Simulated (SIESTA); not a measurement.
Input and output of a self-consistent single point for a (001) slab of Y (cut from a parent of space group no. 194; 4 atoms in the cell) (SIESTA).

Computed with GGA PBE, numerical atomic orbitals DZP, PseudoDojo PBE standard norm-conserving potentials (rewritten from UPF to PSML) in SIESTA.

The change in words: atoms moved at random. Reference geometry:
```
Y
1.0
    3.63752     0.00000     0.00000
   -1.81876     3.15018     0.00000
    0.00000     0.00000    24.73850
Y
4
Cartesian
  0.00000   0.00000  16.73849
  0.00000   0.00000  10.91280
  0.00000   2.10012   8.00001
  1.81876   1.05006  13.82570
```

Reference input (self-consistent single point, DFT, GGA PBE, numerical atomic orbitals DZP, PseudoDojo PBE standard norm-conserving potentials (rewritten from UPF to PSML)): XC.functional = GGA; XC.authors = PBE; potentials = PseudoDojo PBE standard; PAO.BasisSize = DZP; PAO.EnergyShift = 0.005 Ry; MeshCutoff = 400 Ry; kgrid.MonkhorstPack = 10 10 1; OccupationFunction = MP; OccupationMPOrder = 0; ElectronicTemperature = 2320.9 K; MaxSCFIterations = 150; SCF.Mixer.Method = Pulay. This run's input differs from it in these lines:

```diff
@@ -17,6 +17,6 @@
 %block AtomicCoordinatesAndAtomicSpecies
-     0.000000000    0.000000000   16.738489655  1
-     0.000000000    0.000000000   10.912795551  1
-    -0.000002152    2.100122383    8.000010345  1
-     1.818760152    1.050059617   13.825704449  1
+     0.000702030    0.069600121   16.647649882  1
+     0.012596719    0.012443219   10.930112501  1
+    -0.032403325    2.041582551    7.997536495  1
+     1.837860758    1.026559259   13.901701121  1
 %endblock AtomicCoordinatesAndAtomicSpecies
```

Output, abridged:

```
        iscf     Eharris(eV)        E_KS(eV)     FreeEng(eV)     dDmax    Ef(eV) dHmax(eV)
   scf:    1    -4376.848669    -4422.418188    -4422.542332  1.750973 -4.589228 24.766168
   scf:    2    -3881.017107    -4274.666992    -4274.761404  0.622671 -3.629844 71.284117
   scf:    3    -3816.900646    -4290.620870    -4290.718340  0.680284 -3.902393 75.047432
   scf:    4    -4433.868504    -4434.424712    -4434.561575  0.437880 -4.061148 10.684375
   scf:    5    -4435.881247    -4437.364244    -4437.549192  0.087106 -3.688076  3.835309
   [... 11 lines left out ...]
   scf:   17    -4437.710153    -4437.710137    -4437.888255  0.000163 -3.794165  0.000270
   scf:   18    -4437.710144    -4437.710141    -4437.888255  0.000034 -3.794189  0.000207
   scf:   19    -4437.710148    -4437.710144    -4437.888255  0.000027 -3.794205  0.000107
   scf:   20    -4437.710146    -4437.710145    -4437.888255  0.000005 -3.794207  0.000116
SCF Convergence by DM+H criterion
max |DM_out - DM_in|         :     0.0000051590
max |H_out - H_in|      (eV) :     0.0001160432
SCF cycle converged after 20 iterations

Using DM_out to compute the final energy and forces

siesta: E_KS(eV) =            -4437.7101

siesta: E_KS - E_eggbox =     -4437.7101

siesta: Atomic forces (eV/Ang):
     1    0.015875   -0.079812    0.066424
     2   -0.023168   -0.064809   -0.179039
     3    0.025893    0.045447    0.263016
     4   -0.018712    0.098975   -0.150279
   Tot   -0.000112   -0.000200    0.000121
   Max    0.263016
   Res    0.112720    sqrt( Sum f_i^2 / 3N )
   Max    0.263016    constrained

Stress tensor Voigt[x,y,z,yz,xz,xy] (kbar):        8.65        9.60        4.73        1.67        0.23        0.30
(Free)E + p*V (eV/cell)    -4439.2435
   [... lines left out ...]
siesta: FreeEng =     -4437.888255
   [... lines left out ...]

siesta: Cell volume =        283.474528 Ang**3

siesta: Pressure (static):
siesta:                Solid            Molecule  Units
siesta:          -0.00005207         -0.00004329  Ry/Bohr**3
siesta:          -0.00478083         -0.00397470  eV/Ang**3
siesta:          -7.65973413         -6.36817013  kBar

siesta: Electric dipole (a.u.)  =    0.000000    0.000000    0.012213
siesta: Electric dipole (Debye) =    0.000000    0.000000    0.031043
```

The run converged in 20 iterations. Against the reference run the free energy goes down by 1.3 meV/atom and the largest force hardly changes (0.267 to 0.268 eV/Å).

The starting cell was generated: these elements placed on a structure prototype, without a prior relaxation; it need not be a known phase or ordering of this composition. The slab is cut from that crystal, and its faces are unrelaxed. Its lattice was rescaled in the plane by a random factor within 2.5 % of one. For this run, on top of that: atoms moved at random. Values carry the incompleteness of an atom-centred basis.

Cost on one core of a shared machine: roughly 50 s.
